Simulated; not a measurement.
**A computed series for CsPbBr3: pressure series**

Start from CsPbBr3 in the cubic perovskite structure (space group Pm-3m, No. 221; a = 5.8722 Å).

Cell and atoms are relaxed at each pressure.

All numbers come from PBEsol (PAW, without spin-orbit coupling).

```csv
case,band gap,density
base,1.43 eV,4.75 g/cm³
pressure −2 GPa,1.86 eV,4.20 g/cm³
pressure −1 GPa,1.63 eV,4.51 g/cm³
pressure 3 GPa,0.91 eV,5.30 g/cm³
pressure 7 GPa,0.35 eV,5.82 g/cm³
pressure 15 GPa,zero,6.58 g/cm³
pressure 30 GPa,zero,7.59 g/cm³
pressure 50 GPa,zero,8.59 g/cm³
pressure 75 GPa,zero,9.54 g/cm³
```

The mesh was chosen for an insulator and is coarse for the gapless case. With Pb present, leaving out spin-orbit coupling can change the band edges. Load acts through the strain it causes; cell and atoms are relaxed under it. No phonon test of stability was made. Competing high-pressure phases were not computed. The final runs are not spin-polarised. Many cubic perovskites are stable only at high temperature; tilts and polar distortions were not tested. This is not the structure that CsPbBr3 has at room temperature and ambient pressure. The zero or small gap of CsPbBr3 under pressure 15 GPa, CsPbBr3 under pressure 30 GPa and CsPbBr3 under pressure 50 GPa can change with the level of theory.
